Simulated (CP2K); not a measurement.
Input and output of a self-consistent single point for Mg₂Zn (P6_3/mmc, 6 atoms in the cell) (CP2K).

Method: CP2K 2026.2 with PBEsol, GPW, DZVP-MOLOPT-SR-GTH basis, GTH-PBE potentials (GTH_POTENTIALS).

```
CELL_PARAMETERS angstrom
      3.08820     0.00000     0.00000
     -1.54410     2.67446     0.00000
      0.00000     0.00000    14.52655
ATOMIC_POSITIONS crystal
  Mg 0.33333 0.66667 0.40818
  Mg 0.66667 0.33333 0.59182
  Mg 0.66667 0.33333 0.90818
  Mg 0.33333 0.66667 0.09182
  Zn 0.66667 0.33333 0.25000
  Zn 0.33333 0.66667 0.75000
```

Reference input (self-consistent single point, DFT LDA (Pade form), GPW, DZVP-MOLOPT-SR-GTH basis, GTH-PADE potentials (GTH_POTENTIALS)): CUTOFF = 1000 Ry; REL_CUTOFF = 50 Ry; SMEAR/METHOD = GAUSSIAN; SIGMA = 0.136 eV; KPOINTS/SCHEME = MONKHORST-PACK 10 10 2; GAMMA_CENTERED = T; XC_FUNCTIONAL = PADE; Mg/BASIS_SET = DZVP-MOLOPT-SR-GTH-q10; Mg/POTENTIAL = GTH-PADE-q10; Zn/BASIS_SET = DZVP-MOLOPT-SR-GTH-q12; Zn/POTENTIAL = GTH-PADE-q12; METHOD = GPW. This run's input differs from it in these lines:

```diff
@@ -44,3 +44,6 @@
     &XC
-      &XC_FUNCTIONAL PADE
+      &XC_FUNCTIONAL
+        &PBE
+          PARAMETRIZATION PBESOL
+        &END PBE
       &END XC_FUNCTIONAL
@@ -80,3 +83,3 @@
       BASIS_SET DZVP-MOLOPT-SR-GTH-q10
-      POTENTIAL GTH-PADE-q10
+      POTENTIAL GTH-PBE-q10
     &END KIND
@@ -84,3 +87,3 @@
       BASIS_SET DZVP-MOLOPT-SR-GTH-q12
-      POTENTIAL GTH-PADE-q12
+      POTENTIAL GTH-PBE-q12
     &END KIND
```

Output (repeated stretches shortened):

```
 SCF WAVEFUNCTION OPTIMIZATION

  Step     Update method      Time    Convergence         Total energy    Change
     1 NoMix/Diag. 0.30E+00      -     1.06024632      -374.0901319809 -3.74E+02
     2 Broy./Diag. 0.30E+00      -     0.02998402      -374.2898534377 -2.00E-01
     3 Broy./Diag. 0.30E+00      -     0.01732544      -373.7289729230  5.61E-01
     4 Broy./Diag. 0.30E+00      -     0.01940664      -373.4164373204  3.13E-01
     5 Broy./Diag. 0.30E+00      -     0.00498362      -373.2786954848  1.38E-01
     6 Broy./Diag. 0.30E+00      -     0.00160923      -373.3002515853 -2.16E-02
   [... 4 lines left out ...]
    11 Broy./Diag. 0.30E+00      -     0.00001259      -373.2993807609 -2.79E-04
    12 Broy./Diag. 0.30E+00      -     0.00000471      -373.2994126427 -3.19E-05
    13 Broy./Diag. 0.30E+00      -     0.00000177      -373.2994032387  9.40E-06
    14 Broy./Diag. 0.30E+00      -     0.00000033      -373.2994040556 -8.17E-07
  *** SCF run converged in    14 steps ***

  Overlap energy of the core charge distribution:               0.00000000000009
  Self energy of the core charge distribution:               -744.68740912733563
  Core Hamiltonian energy:                                    223.28808991268346
  Hartree energy:                                             199.54152742367589
  Exchange-correlation energy:                                -51.44060295856693
  Smearing free energy correction:                             -0.00100930594362
  Fermi energy:                                                 0.20374069467507

  Total energy:                                              -373.29940405559967
  Total energy (extrapolated to sigma->0):                   -373.29889940262785

                     Mulliken Population Analysis

   [... lines left out ...]

 STRESS| Analytical stress tensor [bar]
 STRESS|                        x                   y                   z
 STRESS|      x        7.28863476806E+02  -4.73175289834E+02  -1.66248093831E-09
 STRESS|      y       -4.73175289834E+02   1.83250825775E+02  -2.75660263583E-09
 STRESS|      z       -1.66248093831E-09  -2.75660263583E-09  -8.55185720412E+03
 STRESS| 1/3 Trace                                            -2.54658096718E+03
```

The run converged in 14 iterations. Against the reference run the pressure goes from -2.17 to -0.25 GPa and the largest force goes from 0.112 to 0.061 eV/Å in size, with the forces on the Mg atoms along z reversed. In a hexagonal crystal the xx and yy stresses are equal and xy is zero, so the in-plane differences and the xy term of about 0.05 GPa printed here are numerical artefacts.

The starting cell comes from a database of computed structures (which also holds hypothetical and non-ambient phases and stackings), without a prior relaxation at this level. Values carry the incompleteness of an atom-centred basis. The potentials were made for another functional than the one used.

Cost on one core of a shared machine: roughly 50 s.
